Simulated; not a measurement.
Base system: NaOH (space group P2_1/m, No. 11; layered, stacked along the Cartesian z axis).

```xyz
6
Lattice="3.4046 0.0000 0.0000 0.0000 3.3708 0.0000 -1.6873 0.0000 5.4420" Properties=species:S:1:pos:R:3 pbc="T T T"
Na     0.8674     0.8427     4.4561
Na     0.8499     2.5281     0.9859
H      2.5641     0.8427     2.2889
H     -0.8468     2.5281     3.1531
O     -0.8319     2.5281     4.1272
O      2.5492     0.8427     1.3148
```

Cartesian axes are those of the cell as printed.

It is then changed as follows: biaxial strain +0.88 %, plane normal [001], relaxed out of plane (Cartesian); in-plane vectors clamped, the third vector and the atoms free.

Levels (PAW): PBEsol (420 eV, no spin-orbit coupling); HSE06 (420 eV, no spin-orbit coupling).

The geometry is relaxed with PBEsol.

| Property | Value |
|---|---|
| PBEsol lowest conduction level above the VBM at special points | Γ 2.97 eV; B 4.19 eV; A 6.17 eV |

Predict the lowest conduction level above the VBM at special points from HSE06.

The lowest conduction level above the VBM at special points changes from Γ 2.97 eV; B 4.19 eV; A 6.17 eV to Γ 4.80 eV; B 6.07 eV; A 8.21 eV.

Single points use the geometry relaxed with PBEsol. The levels and masses belong to the bands next to the band gap. Whether these cells are dynamically stable was not tested. No dispersion term is included in the PBEsol runs.
